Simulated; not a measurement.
Base system: TaC in the rock salt structure (space group Fm-3m, No. 225).

```
TaC
1.0
    0.00000     2.23792     2.23792
    2.23792     0.00000     2.23792
    2.23792     2.23792     0.00000
C Ta
1 1
Direct
  0.00000   0.00000   0.00000
  0.50000   0.50000   0.50000
```

The values are results of PBE (PAW; 420 eV plane waves; no spin-orbit coupling), not measurements.

Before the change:

```
Quantity                  Value
-------------------  ----------
Lattice parameter a  8.458 bohr
```

Now apply this change: a hydrostatic pressure of 22.5 GPa.

Task: What happens to the enthalpy?

Result: The enthalpy H = E + PV relative to the base's energy comes out as +1.52 eV/atom.

Task: Predict the new lattice parameter a.

Result: The lattice parameter a decreases by 0.170 bohr (8.458 bohr → 8.288 bohr).

Relaxations keep the symmetry of their start, so a distortion to a lower symmetry or another phase is not found. The cell may lie outside the range where this phase exists.
